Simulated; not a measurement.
Unnamed-code run on ReTc (P3m1, 2 atoms in the cell): self-consistent single point.

Computed with PBEsol, default PAW files made with PBE (plane waves; the unnamed code).

```xyz
2
Lattice="2.7411 0.0000 0.0000 -1.3705 2.3738 0.0000 0.0000 0.0000 4.4269" Properties=species:S:1:pos:R:3 pbc="T T T"
Tc     1.3705     0.7913     0.0500
Re     0.0000     0.0000     2.2135
```

Reference input (self-consistent single point, DFT, PBEsol, plane waves, default PAW files made with PBE): basis.ecutwfc = 500 eV; kpoints.mp_grid.grid = 14 14 8; hamiltonian.xc = pbesol; hamiltonian.pseudopotentials = {kind: paw} (the program's default PAW files); scf.occupations.method = fermi_dirac; scf.occupations.width = 0.1 eV. This run's input differs from it in these lines:

```diff
@@ -17,2 +17,3 @@
   occupations: { method: fermi_dirac, width: 0.1 eV }
+  convergence: { dr2_threshold: 1.0e-03 eV }
 output:
```

Log, with long lists cut:

```
SCF iter   1: F=—  HF=-16075.643811 eV  |F-HF|=—  |Δ(HF+E_count)|=         —  Δρ=7.82e-2  dr2=3.55e0  ethr=3.10e-3  ⟨swp⟩=5.0  Hψ=12740  notcnv=0
all-band conjugate gradients solve this SCF's bands
preconditioner: auto → none
SCF iter   2: F=—  HF=-16075.303067 eV  |F-HF|=—  |Δ(HF+E_count)|=   3.41e-1  Δρ=5.91e-2  dr2=2.55e0  ethr=3.10e-3  ⟨swp⟩=2.1  Hψ=5176  notcnv=0
   [... lines left out ...]
SCF iter   5: F=—  HF=-16074.969916 eV  |F-HF|=—  |Δ(HF+E_count)|=   2.84e-4  Δρ=1.86e-3  dr2=3.52e-3  ethr=1.84e-5  ⟨swp⟩=2.0  Hψ=5121  notcnv=0
SCF iter   6: F=-16074.968627 eV  HF=-16074.969257 eV  |F-HF|=6.30e-4  |Δ(HF+E_count)|=   6.59e-4  Δρ=8.70e-4  dr2=6.94e-4  ethr=3.33e-6  ⟨swp⟩=4.3  Hψ=14144  notcnv=0
solved again in the potential of the output density, not every published eigenvalue holds within its bar: 1790 eigenvalues moved, the lowest at band 0 …
SCF 1 converged in 6 iterations: F = -16074.968627 eV  dr2 = 6.94e-4
Free energy (F): -16074.968627 eV
Internal energy: -16074.910249 eV  (E = F + TS)
E sigma→0 (E₀):  -16074.939438 eV
Entropy (-TS):   -0.058378 eV (-29.189 meV/atom)
Fermi energy:    23.219202 eV
--- Forces (eV/Å), atoms counted from 1 ---
  atom   1  Tc     0.00000000    -0.00000000    -0.19273055
  atom   2  Re    -0.00000000     0.00000000     0.18144612
--- Stress (GPa, compression-positive) ---
       -1.814679       0.000000      -0.000000
        0.000000      -1.814679       0.000000
       -0.000000       0.000000      -3.356851
  P = ⅓ Tr σ = -2.3287 GPa (-23.287 kbar)
  The stress holds the Pulay correction. Without it, at fixed plane waves, as pw.x and ABINIT print it: P = -2.3615 GPa
```

The run met its loose threshold of 1e-3 eV in 6 iterations (the reference run, at 1e-7 eV, took 9). Its forces are not converged: those on the two atoms should cancel and don't. Against the reference run the free energy hardly moves (within 1 meV/atom), the pressure hardly changes (-2.35 to -2.33 GPa) and the largest force goes from 0.142 to 0.193 eV/Å.

The starting cell comes from a database of computed structures (which also holds hypothetical and non-ambient phases and stackings), without a prior relaxation at this level. Its lattice was rescaled by up to half a per cent. One atom was moved a little off its site on purpose. Spin polarisation is off. The unnamed code's pressure includes its estimate of the finite-basis (Pulay) stress. It also includes an estimate of the error left by incomplete SCF convergence, here up to 0.30 GPa in a stress component, so the small change in pressure doesn't show that an uncorrected stress would be converged at this threshold.

Keys are those of the unnamed code.
